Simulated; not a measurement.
Defects in spinel ZnGa2O4: interstitial Li, charge +1; Zn vacancy, charge -2; O vacancy, charge +2. Computed with PBE, PAW (plane waves to 420 eV).

Barriers are those of the lowest checked hop between equivalent sites, from the lowest site run (climbing-image NEB, static, fixed cells, no finite-size terms; on the finer meshes named, energies are single points at the band's geometries). One hop need not carry long-range diffusion, and untried routes could be lower. Saddle orders were checked for a part of the study's bands only and are not shown. Vacancies start on their lattice site; split forms were not set up. Charge states are imposed.

Task: For which of them does this lowest hop between equivalent sites lie under 0.5 eV?

Result: interstitial Li, charge +1 (0.37 eV). The rest lie higher: Zn vacancy, charge -2 (0.73 eV); O vacancy, charge +2 (1.15 eV).
